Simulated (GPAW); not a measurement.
GPAW is run on Ga₂S₃ (Cc, 10 atoms in the cell), and the run fails. The aim is a self-consistent single point with DFT PBEsol, plane waves, GPAW PAW datasets PBEsol (made by gpaw-setup).

Input as run:

```python
from ase import Atoms
from ase.dft.kpoints import monkhorst_pack
from ase.units import GPa
from gpaw import GPAW

atoms = Atoms(['Ga', 'Ga', 'Ga', 'Ga', 'S', 'S', 'S', 'S', 'S', 'S'],
              cell=[[5.553500, -3.197500, 0.000000],
                    [5.553500, 3.197500, 0.000000],
                    [-3.633923, 0.000000, 6.007416]],
              positions=[[5.566761, -0.624536, 0.751648],
                         [3.749800, 0.624536, 3.755356],
                         [1.804243, -0.434476, 0.694397],
                         [-0.012719, 0.434476, 3.698105],
                         [1.922912, -2.646891, 5.910096],
                         [3.739873, 2.646891, 2.906388],
                         [1.935346, -0.591538, 3.003107],
                         [0.118385, 0.591538, 6.006815],
                         [7.456704, 0.537180, 0.050462],
                         [5.639742, -0.537180, 3.054170]],
              pbc=True)

calc = GPAW(mode={'name': 'pw', 'ecut': 600},
            xc='PBEsol',
            kpts=monkhorst_pack((5, 5, 4)) + [0.5 / 5, 0.5 / 5, 0],
            occupations={'name': 'methfessel-paxton', 'width': 0.05, 'order': 0},
            nbands=22,
            convergence={'forces': 0.001},
            symmetry={'symmorphic': False, 'tolerance': 0.0005},
            maxiter=100)

atoms.calc = calc

energy = atoms.get_potential_energy()
print('Energy (eV):', round(energy, 6))
forces = atoms.get_forces()
print('Forces (eV/Ang):')
print(forces.round(5))
stress = atoms.get_stress()
print('Stress (GPa, Voigt):', (stress / GPa).round(4))
```

Log, with long lists cut:

```
Input parameters:
  convergence: {forces: 0.001}
  kpts: [[-0.3   -0.3   -0.375],
         [-0.3   -0.3   -0.125],
         [-0.3   -0.3    0.125],
         ...,
         [ 0.5    0.5   -0.125],
         [ 0.5    0.5    0.125],
         [ 0.5    0.5    0.375]]
  maxiter: 100
  mode: {ecut: 600,
         name: pw}
  nbands: 22
  occupations: {name: methfessel-paxton,
                order: 0,
                width: 0.05}
  symmetry: {symmorphic: False,
             tolerance: 0.0005}
  xc: PBEsol

species:
  Ga:
    name: Gallium
    Z: 31.0
    valence: 3
    core: 28
    charge: 0.0
    file: Ga.PBEsol.gz

    # Using partial waves for Ga as LCAO basis

  S:
    name: Sulfur
    Z: 16.0
    valence: 6
    core: 10
    charge: 0.0
    file: S.PBEsol.gz

    # Using partial waves for S as LCAO basis

Reference energy: -276418.937553  # eV

Spin-paired calculation

Traceback (most recent call last):
   [... frames left out ...]
ValueError: Too few bands!  Electrons: 48.000000, bands: 22
```

### Question
From the messages shown, name the fault and mend the input.

### Answer
The fault is too few bands; here the program stops on it instead of giving results. To fix it, raise the band count or leave it to the default. The program stopped before any SCF iteration.

An input that runs soundly differs in these lines (not the only fix; some lines may just follow from the change or write a value another way):
```diff
-            nbands=22,
+            nbands=-18,
```

With that input, the run converged in 22 iterations: free energy E − TS (from the program's reference atoms) -46.0751 eV; pressure 2.33 GPa; largest force (vector length) 0.539 eV/Å (DFT PBEsol, plane waves, GPAW PAW datasets PBEsol (made by gpaw-setup)).

On the sound input: the starting cell comes from a database of published, mostly measured structures (it also holds non-ambient and calculated ones), without a prior relaxation at this level.
